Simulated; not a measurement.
```yaml
crystal:
  lattice:
    - [-0.00001, 4.14942, 4.14942]
    - [4.17583, 0.00000, 4.14941]
    - [4.17584, 4.14942, -0.00001]
  atoms:
    - { symbol: Ti, position: [0.99997, 0.99999, 0.00001] }
    - { symbol: Al, position: [0.00001, 0.99998, 0.50003] }
    - { symbol: Al, position: [0.00002, 0.49998, 0.00001] }
    - { symbol: Ti, position: [0.00001, 0.50000, 0.50000] }
    - { symbol: Al, position: [0.49998, 0.00001, 0.00000] }
    - { symbol: Al, position: [0.50001, 0.99999, 0.50002] }
    - { symbol: Al, position: [0.50002, 0.49998, 0.00002] }
    - { symbol: Ti, position: [0.50003, 0.50002, 0.49999] }
    - { symbol: N, position: [0.25503, 0.24497, 0.24495] }
    - { symbol: N, position: [0.25696, 0.24304, 0.75696] }
    - { symbol: N, position: [0.25696, 0.75696, 0.24303] }
    - { symbol: N, position: [0.24999, 0.75001, 0.74999] }
    - { symbol: N, position: [0.75000, 0.25001, 0.24999] }
    - { symbol: N, position: [0.74303, 0.24304, 0.75697] }
    - { symbol: N, position: [0.74303, 0.75697, 0.24302] }
    - { symbol: N, position: [0.74495, 0.75505, 0.75503] }
```

All values below come from PBE (plane waves to 420 eV, PAW). Spin–orbit coupling is left out; the runs are not spin-polarised. Its k-point mesh 5×5×5, Fermi–Dirac width 0.05 eV.

### Question
Work out from the relaxed cell above the composition and order of this alloy, its volume per atom and its bond lengths.

### Answer
A 16-atom cell of (Al,Ti)N started in the rock salt structure, site fractions Al 0.625, Ti 0.375, short-range order -0.24 among the nearest mixed sites of the first mixed sublattice (0 is random, a negative value favours unlike neighbours), space group I4/mmm at the end, an ordered arrangement that relaxed to this symmetry from a slightly distorted start (Cm).
The volume per atom is 8.99 Å³, the Al–N bonds (within 1.22 times the sum of covalent radii) comes out as 2.069 Å on average, from 2.017 to 2.089 (30) and the N–Ti bonds (within 1.22 times the sum of covalent radii) is 2.097 Å on average, from 2.075 to 2.133 (18). The cell keeps the rock salt structure, slightly distorted: each metal atom has six nitrogen neighbours.
